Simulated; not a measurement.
# AlP: x(In) = 0.5, 4 atoms, R3m

Take AlP in the zinc blende structure (space group F-43m, No. 216; a = 5.5078 Å) as the base.

The other end (x = 1) is InP in the zinc blende structure (space group F-43m, No. 216): 26.46 Å³/atom, gap 0.44 eV.

The change: In replaces 50.0 % of the Al, ordered in a cell of 4 atoms (starting symmetry R3m) and fully relaxed.

Level of theory: PBE, PAW, cutoff 420 eV, spin-orbit coupling left out. k-mesh 10×10×10 (Γ-centred); smearing 0.05 eV (Fermi–Dirac).

- Volume per atom: 23.51 Å³ (base 20.88 Å³)
- Density: 3.60 g/cm³ (base 2.30 g/cm³)
- Shortest interatomic distance: 2.370 Å (base 2.385 Å)
- Band gap: 1.41 eV (base 1.63 eV)
- Gap character (in this cell's own zone, which can be folded): indirect, Γ → F
- Valence-band top at Γ (three highest levels, from the VBM): 0.00, 0.00, -0.29 eV (base 0.00, 0.00, 0.00 eV)
- Mixing energy: +30 meV/atom
- Deviation of the volume from the linear (Vegard-type) interpolation: -0.7 %
- Bowing parameter b of this ordering, from Eg = [1−x] Eg[0] + x Eg[1] − b x [1−x]: -1.5 eV
- Mean first-shell distances: Al–P 2.426 Å (end compound 2.385 Å), In–P 2.540 Å (end compound 2.581 Å)

These are small ordered cells, not random alloys; other orderings at the same x differ. Stability against distortions was not tested. Labels are those of the standard path for the cell's own space group.
